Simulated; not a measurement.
A computed series for LaN: response to strain

The parent structure is LaN in the rock salt structure (space group Fm-3m, No. 225; a model cell).

```xyz
2
Lattice="0.0000 2.6552 2.6552 2.6552 0.0000 2.6552 2.6552 2.6552 0.0000" Properties=species:S:1:pos:R:3 pbc="T T T"
La     2.6552     2.6552     2.6552
N      0.0000     0.0000     0.0000
```

Cartesian axes are those of the cell as printed.

Strains are applied to the cell and any free atomic positions relax; under stress the whole cell relaxes.

The values are results of PBE (PAW; 420 eV plane waves; without spin-orbit coupling), not measurements.

Notes on the quantities. energy relative to the base: free energy F.

| variant | energy relative to the base | space group | volume per atom |
|---|---|---|---|
| base | 0 meV/atom | Fm-3m (No. 225) | 18.72 Å³ |
| isotropic strain +0.44 % | +1.2 meV/atom | Fm-3m (No. 225) | 18.97 Å³ |
| uniaxial stress, 5 GPa compression along x | +8.0 meV/atom | I4/mmm (No. 139) | 18.51 Å³ |
| tensor shear ε_xz = −1.04 % | +1.8 meV/atom | Immm (No. 71) | 18.72 Å³ |

Stability under load was not tested beyond the relaxation. The base started in P3_121 and relaxed to Fm-3m at this level. The final runs are not spin-polarised.
